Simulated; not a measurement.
The complex Ag vacancy + O interstitial in fcc Ag (the Ag site; off centre in the vacancy) and its isolated parts, neutral cells.

Method: PBE, PAW (plane waves to 420 eV). Details: 32-site cell; 6×6×6 shifted k-points; energies good to tenths of an eV; the relaxation kept the symmetry of the starting site.

```
defect                                             charge  E_f, elements as references (eV)
-------------------------------------------------  ------  --------------------------------
Ag vacancy                                              0                              0.82
O interstitial [started at void with 6Ag nearest]       0                              0.55
```

### Question
Is the complex bound, by how much, and in which charge state?

### Answer
The complex has charge 0 and E_f = 0.74 eV: 0.82 + 0.55 − (0.74) = 0.63 eV, bound.
